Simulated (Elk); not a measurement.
Several settings converged on Re (P-3m1, 2 atoms in the cell)

```yaml
crystal:
  lattice:
    - [1.37310, -2.37828, 0.00000]
    - [1.37310, 2.37828, 0.00000]
    - [0.00000, 0.00000, 4.43770]
  atoms:
    - { symbol: Re, position: [0.33333, 0.66667, 0.26127] }
    - { symbol: Re, position: [0.66667, 0.33333, 0.75000] }
```

Base method: PBE, all-electron FP-LAPW, Elk's shipped species files, APW+lo basis with extra local orbitals run with Elk 10.2.4.

Base settings: xctype = 20; rgkmax = 8; stype = 3; swidth = 0.00367493 Ha; ngridk = 6 6 4; gmaxvr = 16 1/bohr; nxlo = 2; lorbcnd = true; rmtscf = 0.85; lmaxi = 2.

Core times come from one kind of shared machine, to one figure; runs under 30 s give none.

**The k-point mesh at a smearing width of 0.02 eV**

In this ladder: swidth = 0.000734986 Ha.

Only quantities that move along the ladder and can be compared are tabulated.

```csv
ngridk,free energy less the last step's (meV/atom),core time / last (rough)
5 5 3,-19.85,–
6 6 3,-10.50,–
7 7 4,-5.28,0.1
8 8 5,-1.60,0.1
10 10 6,0.67,0.3
15 15 8,-0.60,0.5
18 18 10,0.00,1
```

Coarsest ngridk that holds the free energy within 2 meV/atom of the last step, with all finer ones: 8 8 5, at about 0.1 of the last step's time; the step before is off by 5.3 meV/atom.

**The width of Fermi-Dirac smearing**

In this ladder: ngridk = 10 10 7.

Narrow widths need finer meshes than wide ones, so the last steps can hold mesh noise.

Only quantities that move along the ladder and can be compared are tabulated; pressure and forces are left out, as mesh noise rules them at narrow widths.

```tsv
swidth	free energy less the last step's (meV/atom)	energy extrapolated to zero width less the last step's (meV/atom)	core time / last (rough)
0.0367493 Ha	-1389.21	8.55	0.8
0.0183747 Ha	-331.84	7.55	0.5
0.0110248 Ha	-107.55	6.55	0.9
0.00367493 Ha	0.00	0.00	1
```

Widest swidth that holds the energy extrapolated to zero width within 2 meV/atom: not settled: the last two steps still differ by 6.5 meV/atom, over half the tolerance, so the ladder does not show it.

Widest swidth that holds the free energy within 5 meV/atom: not settled: the last two steps still differ by 110 meV/atom, over half the tolerance, so the ladder does not show it.

The extrapolation to zero width removes most of the smearing's effect on the energy.

**The number of bands**

The mesh stays at the base's, so the ladder's end is converged at best in this setting alone.

Only quantities that move along the ladder and can be compared are tabulated.

```tsv
nempty	free energy less the last step's (meV/atom)
0.5 per atom	8.44
1.5 per atom	-0.01
2.5 per atom	-0.01
4.5 per atom	0.00
15.5 per atom	0.00
```

Coarsest nempty that holds the free energy within 2 meV/atom of the last step, with all finer ones: 1.5 per atom; the step before is off by 8.4 meV/atom.

On the base run: the starting cell has typed, rounded lattice constants, without a prior relaxation at this level. Its lattice was rescaled by up to half a per cent. One atom was moved a little off its site on purpose. Spin polarisation is off. Values depend on the basis (sphere radii, cutoffs, local orbitals), which need not be converged. Without a gap this mesh is coarse (it stands for a supercell whose shortest vector is 16 Å).

Left out of this page: 2 runs of the series outside the window shown, repeating another row's setting, or not comparable.
